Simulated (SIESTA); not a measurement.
Input and output of a self-consistent single point for BAs (R3m, 2 atoms in the cell) (SIESTA).

Method of the run: GGA PBE, numerical atomic orbitals DZP, PseudoDojo PBE standard norm-conserving potentials (rewritten from UPF to PSML) (SIESTA 5.4.2).

```
BAs
1.0
    0.00000     2.38283     2.38283
    2.38283     0.00000     2.38283
    2.38283     2.38283     0.00000
B As
1 1
Direct
  0.00606   0.00606   0.00606
  0.25000   0.25000   0.25000
```

Reference input (self-consistent single point, DFT, GGA PBE, numerical atomic orbitals DZP, PseudoDojo PBE standard norm-conserving potentials (rewritten from UPF to PSML)): XC.functional = GGA; XC.authors = PBE; potentials = PseudoDojo PBE standard; PAO.BasisSize = DZP; PAO.EnergyShift = 0.005 Ry; MeshCutoff = 400 Ry; kgrid.MonkhorstPack = 4 4 4; OccupationFunction = FD; ElectronicTemperature = 20 meV; MaxSCFIterations = 150; SCF.Mixer.Method = Broyden; SCF.Mixer.Weight = 0.1. This run's input differs from it in these lines:

```diff
@@ -28,5 +28,5 @@
 %block kgrid.MonkhorstPack
-    4   0   0  0.0
-    0   4   0  0.0
-    0   0   4  0.0
+    6   0   0  0.0
+    0   6   0  0.0
+    0   0   6  0.0
 %endblock kgrid.MonkhorstPack
```

Output, abridged:

```
        iscf     Eharris(eV)        E_KS(eV)     FreeEng(eV)     dDmax    Ef(eV) dHmax(eV)
   scf:    1    -2958.624605    -2964.610023    -2964.610023  1.758382 -4.043497  2.949793
   scf:    2    -2965.194942    -2964.914355    -2964.914355  0.044610 -4.315278  2.244740
   scf:    3    -2965.512131    -2965.335292    -2965.335292  0.152382 -3.902124  0.194377
   scf:    4    -2965.335250    -2965.335314    -2965.335314  0.004139 -3.915132  0.183008
   scf:    5    -2965.337057    -2965.336263    -2965.336263  0.019502 -3.885115  0.031672
   [... 2 lines left out ...]
   scf:    8    -2965.336370    -2965.336351    -2965.336351  0.001325 -3.901220  0.004532
   scf:    9    -2965.336354    -2965.336353    -2965.336353  0.000371 -3.903828  0.000946
   scf:   10    -2965.336353    -2965.336353    -2965.336353  0.000063 -3.904098  0.000135
   scf:   11    -2965.336353    -2965.336353    -2965.336353  0.000007 -3.904124  0.000118
SCF Convergence by DM+H criterion
max |DM_out - DM_in|         :     0.0000070971
max |H_out - H_in|      (eV) :     0.0001184064
SCF cycle converged after 11 iterations

Using DM_out to compute the final energy and forces

siesta: E_KS(eV) =            -2965.3364

siesta: E_KS - E_eggbox =     -2965.3364

siesta: Atomic forces (eV/Ang):
     1   -0.554827   -0.554827   -0.554827
     2    0.554348    0.554348    0.554348
   Tot   -0.000478   -0.000478   -0.000478
   Max    0.554827
   Res    0.554588    sqrt( Sum f_i^2 / 3N )
   Max    0.554827    constrained

Stress tensor Voigt[x,y,z,yz,xz,xy] (kbar):      -82.30      -82.30      -82.30      -16.18      -16.18      -16.18
(Free)E + p*V (eV/cell)    -2963.9464
Target enthalpy (eV/cell)    -2965.3364

siesta: Program's energy decomposition (eV):
siesta: FreeEng =     -2965.336353

   [... lines left out ...]
siesta:    -0.051367   -0.010100   -0.010100
siesta:    -0.010100   -0.051367   -0.010100
siesta:    -0.010100   -0.010100   -0.051367

siesta: Cell volume =         27.058840 Ang**3

siesta: Pressure (static):
siesta:                Solid            Molecule  Units
siesta:           0.00055946          0.00029995  Ry/Bohr**3
siesta:           0.05136690          0.02753973  eV/Ang**3
siesta:          82.29884160         44.12351087  kBar
```

The run converged in 11 iterations. Against the reference run the free energy drops by 78.5 meV/atom, the pressure goes from 8.44 to 8.23 GPa, the largest force goes from 0.994 to 0.961 eV/Å and the gap on the mesh goes from 1.415 to 1.272 eV.

The starting cell has typed, rounded lattice constants, without a prior relaxation at this level. Its lattice was rescaled by up to half a per cent. One atom was moved a little off its site on purpose. Values carry the incompleteness of an atom-centred basis. With a pressure of about 8 GPa the cell is away from its equilibrium volume at this level.

Cost on one core of a shared machine: roughly 40 s.
